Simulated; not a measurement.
```yaml
crystal:
  lattice:
    - [4.68587, 0.00000, 0.00000]
    - [-2.34294, 4.05809, 0.00000]
    - [0.00000, 0.00000, 15.35836]
  atoms:
    - { symbol: In, position: [0.00000, 0.00000, 0.99987] }
    - { symbol: Sb, position: [0.00000, 0.00000, 0.18773] }
    - { symbol: In, position: [0.66667, 0.33333, 0.25033] }
    - { symbol: Sb, position: [0.66667, 0.33333, 0.43707] }
    - { symbol: In, position: [0.33333, 0.66667, 0.49987] }
    - { symbol: Sb, position: [0.33333, 0.66667, 0.68773] }
    - { symbol: In, position: [0.66667, 0.33333, 0.75033] }
    - { symbol: Sb, position: [0.66667, 0.33333, 0.93707] }
```

The numbers are results of PBE (plane waves to 420 eV, PAW), not measurements. Scalar-relativistic, without spin–orbit coupling; with elements this heavy it can move edges by tenths of an eV. Its k-point mesh 12×12×3, Fermi–Dirac width 0.01 eV.

Question: Which polytype is this, and how does it compare with the cubic form?

Answer: InSb 4H (hchc), stacking ACBC, hexagonality 50 %, space group P6_3mc (a stacking that need not occur in nature); +5.5 meV/atom against 3C, layer spacing over a = 0.8194 (ideal 0.8165).
